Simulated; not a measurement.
We look at the formation energy of TlI (Cmcm) from the elements. Reaction: I (Cmce) + Tl (hcp) → TlI (Cmcm). A negative value means that the right-hand side lies lower. The value is per atom of the solid.

TlI (Cmcm), 4 atoms in the cell, k-point mesh 8×6×8 on the run's own vectors.
```yaml
crystal:
  lattice:
    - [4.57609, 0.00000, 0.00000]
    - [0.00000, 0.00000, -5.23990]
    - [-2.28805, 6.45134, 0.00000]
  atoms:
    - { symbol: Tl, position: [0.39214, 0.25000, 0.78429] }
    - { symbol: Tl, position: [0.60786, 0.75000, 0.21571] }
    - { symbol: I, position: [0.13447, 0.25000, 0.26893] }
    - { symbol: I, position: [0.86553, 0.75000, 0.73107] }
```

I (Cmce), 4 atoms in the cell, k-point mesh 10×10×4 on the run's own vectors. Conventional cell: a = 7.3477 Å, b = 4.4864 Å, c = 9.6503 Å, α = 90.00°, β = 90.00°, γ = 90.00°.

Tl (hcp, P6₃/mmc), 2 atoms in the cell, k-point mesh 24×24×12 on the run's own vectors. Conventional cell: a = b = 3.502 Å, c = 5.568 Å, α = β = 90.00°, γ = 120.00°.

All numbers come from an electronic-structure code, plane waves with PAW, the program's default PAW set, cutoff 500 eV. The structures are at rest with PBE+D3(BJ); other levels are single points on them. Neutral cells; Fermi-Dirac smearing of at most 0.10 eV in the solids, energies taken to zero width. The lattices are those relaxed with PBE+D3(BJ), so at other levels the solids can be strained, which adds to the spread. A dispersion term (D3(BJ), or D4 for r2SCAN) was computed beside these levels and is taken off wherever the name lacks it. No zero-point or thermal terms. Spin-orbit coupling is left out.

Question: What is the computed value (r2SCAN+D4)?

Answer: -0.75 eV/atom, for I (Cmce) + Tl (hcp) → TlI (Cmcm).

Question: How does the value move with the functional?

Answer: 
| Functional | value (eV/atom) | less r2SCAN+D4 |
|---|---|---|
| r2SCAN | -0.76 | -0.01 |

The levels shown span only 0.01 eV/atom, too little to tell them apart.
